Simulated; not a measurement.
Consider a 16-atom cell of (Mg,Hg)Se started in the zinc blende structure, site fractions Mg 0.500, Hg 0.500, short-range order -0.33 among the nearest mixed sites of the first mixed sublattice (0 is random, a negative value favours unlike neighbours), space group P-4m2 at the end, an ordered arrangement that its symmetry holds. Its start:

```yaml
crystal:
  lattice:
    - [0.00000, 6.14419, 6.14419]
    - [6.14643, 0.00000, 6.14419]
    - [6.14643, 6.14419, 0.00000]
  atoms:
    - { symbol: Hg, position: [0.00000, 0.00000, 0.00000] }
    - { symbol: Mg, position: [0.00000, 0.00000, 0.50000] }
    - { symbol: Mg, position: [0.00000, 0.50000, 0.00000] }
    - { symbol: Hg, position: [0.00000, 0.50000, 0.50000] }
    - { symbol: Hg, position: [0.50000, 0.00000, 0.00000] }
    - { symbol: Mg, position: [0.50000, 0.00000, 0.50000] }
    - { symbol: Mg, position: [0.50000, 0.50000, 0.00000] }
    - { symbol: Hg, position: [0.50000, 0.50000, 0.50000] }
    - { symbol: Se, position: [0.11873, 0.13127, 0.13127] }
    - { symbol: Se, position: [0.13127, 0.11873, 0.61873] }
    - { symbol: Se, position: [0.13127, 0.61873, 0.11873] }
    - { symbol: Se, position: [0.11873, 0.63127, 0.63127] }
    - { symbol: Se, position: [0.61873, 0.13127, 0.13127] }
    - { symbol: Se, position: [0.63127, 0.11873, 0.61873] }
    - { symbol: Se, position: [0.63127, 0.61873, 0.11873] }
    - { symbol: Se, position: [0.61873, 0.63127, 0.63127] }
```

The mixing enthalpy is taken against the end members in the zinc blende type (which need not be the stable form of MgSe), relaxed in the same cell and mesh.

All values below come from PBE (plane waves to 420 eV, PAW). Spin–orbit coupling is left out; with elements this heavy it can move edges by tenths of an eV. Its k-point mesh 4×4×4, Fermi–Dirac width 0.01 eV.

```
end member  weight  volume per atom (Å³)
----------  ------  --------------------
MgSe         0.500                 27.00
HgSe         0.500                 30.67
```

Question: Predict the alloy's volume, bond lengths, mixing enthalpy and gap.

Answer: 
- volume per atom: 28.67 Å³
- Hg–Se bonds (within 1.22 times the sum of covalent radii): 2.704 Å on average, from 2.704 to 2.704 (16)
- Mg–Se bonds (within 1.22 times the sum of covalent radii): 2.599 Å on average, from 2.599 to 2.599 (16)
- mixing enthalpy per site of the mixed sublattice: 28 meV
- PBE gap over the mesh and listed points off it: 0.56 eV
